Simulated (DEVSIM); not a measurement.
Structure: abrupt In0.49Ga0.51P p-n junction, at 300 K.

```
layer (left to right)       material  thickness (μm)  Nd (cm⁻³)  Na (cm⁻³)  τn (s)  τp (s)
---------------------  -------------  --------------  ---------  ---------  ------  ------
1                      In0.49Ga0.51P            1.30          -     8.7e15  1.2e-8  1.2e-8
2                      In0.49Ga0.51P           0.340     1.8e17          -  1.2e-8  1.2e-8
```

Left contact: ohmic. Right contact: ohmic. Voltage is applied to the left contact. Recombination: SRH at mid-gap, Auger. Mobility is μmin + (μ − μmin)/(1 + (N/Nref)^α).

Constants are typed, rounded textbook-type inputs, not results; the design itself was drawn at random and stands for no fabricated device. Values at 300 K.

```
parameter      In0.49Ga0.51P
-------------  -------------
gap (eV)                1.89
affinity (eV)              4
permittivity            11.8
Nc (cm⁻³)               9e17
Nv (cm⁻³)             1.3e19
μn (cm²/Vs)             1500
μp (cm²/Vs)               80
μn,min                   400
μp,min                    15
Nref,n                  2e16
Nref,p                1.5e17
αn                       0.7
αp                       0.8
Cn (cm⁶/s)             3e-30
Cp (cm⁶/s)             3e-30
```

Simulated with DEVSIM: 1D drift-diffusion, Boltzmann statistics, complete ionisation; no tunnelling, impact ionisation, image-force lowering or self-heating.

Give the dark reverse current.


```
V (V)  J (A/cm²)
-----  ---------
-0.20   -1.5e-14
-0.30   -2.1e-14
-0.40   -2.6e-14
-0.60   -3.7e-14
-0.80   -4.6e-14
-1.00   -5.6e-14
-1.30   -6.8e-14
-1.60   -8.0e-14
-2.00   -9.5e-14
```
